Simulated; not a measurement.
Consider KF in the rock salt structure (space group Fm-3m, No. 225; a = 5.307 Å). Axes: x, y, z lie along the cube axes.

All numbers come from PBEsol (PAW, no spin-orbit coupling).

For the base:

```
Item                 Value
-------------  -----------
Gap character  direct at Γ
```

It is then changed as follows: biaxial strain −2.08 %, plane normal [111], relaxed out of plane (Cartesian); in-plane vectors clamped, the third vector and the atoms free.

**Question.** What does the calculation give for the gap character and ratio −ε⊥/ε∥ after the change?

**Answer.** The gap character is still direct at Γ; the ratio −ε⊥/ε∥ is 0.91.

No phonon test of stability was made. k-point labels follow each cell's own Brillouin zone.
